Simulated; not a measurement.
Pair distribution function (Be-C) of Be2C (antifluorite type), cell Be64C32, begun in the crystal structure [in the run: it stayed crystalline; mean temperature 1110 K (target 1150 K); density 2.31 g/cm³, volume +6 % from the start crystal's; mean pressure -1.4 GPa against a target of 0; Γ point only, which a denser mesh shifts by -0.6 GPa in pressure and 0.06 eV/Å in forces], from MD at 1110 K. All values below come from PBE (plane waves, PAW). Volume per atom 7.19 Å³, mean pressure -1.4 GPa.

(r (Å), g(r)): (1.14, 0.00); (1.18, 0.00); (1.22, 0.00); (1.26, 0.00); (1.30, 0.00); (1.34, 0.00); (1.38, 0.00); (1.42, 0.00); (1.46, 0.00); (1.50, 0.00); (1.54, 0.01); (1.58, 0.08); (1.62, 0.35); (1.66, 0.83); (1.70, 1.75); (1.74, 3.10); (1.78, 4.41); (1.82, 5.40); (1.86, 5.89); (1.90, 5.69); (1.94, 5.04); (1.98, 4.20); (2.02, 3.19); (2.06, 2.37); (2.10, 1.67); (2.14, 1.10); (2.18, 0.75); (2.22, 0.52); (2.26, 0.32); (2.30, 0.18); (2.34, 0.09); (2.38, 0.06); (2.42, 0.04); (2.46, 0.02); (2.50, 0.01); (2.54, 0.01); (2.58, 0.01); (2.62, 0.00); (2.66, 0.00); (2.70, 0.00); (2.74, 0.00); (2.78, 0.00); (2.82, 0.00); (2.86, 0.00); (2.90, 0.00); (2.94, 0.00); (2.98, 0.00); (3.02, 0.00); (3.06, 0.00); (3.10, 0.00); (3.14, 0.01); (3.18, 0.03); (3.22, 0.06); (3.26, 0.12); (3.30, 0.22); (3.34, 0.41); (3.38, 0.68); (3.42, 1.12); (3.46, 1.65); (3.50, 2.30); (3.54, 2.98); (3.58, 3.64); (3.62, 4.06); (3.66, 4.22); (3.70, 3.99); (3.74, 3.54); (3.78, 2.94); (3.82, 2.28); (3.86, 1.63); (3.90, 1.08); (3.94, 0.68); (3.98, 0.39); (4.02, 0.21); (4.06, 0.10); (4.10, 0.05); (4.14, 0.02); (4.18, 0.01); (4.22, 0.01); (4.26, 0.00); (4.30, 0.01); (4.34, 0.02); (4.38, 0.04)

Read off where the first shell ends and the number of neighbours in it.

g is nil from 2.62 to 3.10 Å, so any cut there serves; 4.0 C round each Be and 8.0 Be round each C in the shell, from n = 4πρ∫r²g(r)dr.
